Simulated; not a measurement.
The starting structures come from a database of crystals and need not be the phases stable at ambient conditions.

Tunnelling through a barrier is set by its complex band structure: the current falls as exp(−2κd) with the smallest κ.

Given:

```
TlCO2
1.0
    6.21292     0.00000     0.00000
    0.00000     6.87977     0.25670
    0.00000     1.35987     6.92656
Tl C O
4 4 8
Cartesian
  3.41958   6.70776   5.74245
  2.79335   1.53187   1.44080
  0.31311   4.97175   1.56915
  5.89981   3.26788   5.61410
  2.57604   3.79123   4.07297
  3.63688   4.44840   3.11029
  5.68250   1.00852   2.98194
  0.53042   7.23112   4.20132
  1.61352   3.16896   3.52569
  4.59940   5.07068   3.65756
  4.71998   1.63079   3.52921
  1.49294   6.60884   3.65404
  0.36750   7.36718   5.44645
  5.84542   0.87245   1.73681
  3.47396   4.31234   1.86516
  2.73896   3.92730   5.31810
```

Space group of this cell: P2_1/c. The cell was relaxed by PBE-D3(BJ); by r2SCAN its mean pressure is -3.7 GPa.

Transport runs along the normal of the first two printed cell vectors.

The gap is the functional's own, uncorrected, and κ follows it; spin-orbit coupling is left out. Mid-gap values are interpolated between the computed energies.

Task: Predict the band gap and the smallest decay constant κ at mid-gap from the program with r2SCAN.

Result: Gap 3.38 eV on a 6×6×6 mesh; κ = 0.365 1/Å, at (0.167, 0.000) of the in-plane reciprocal vectors. At the zone centre, at the nearest computed energy, the slowest state has κ = 0.37 1/Å.
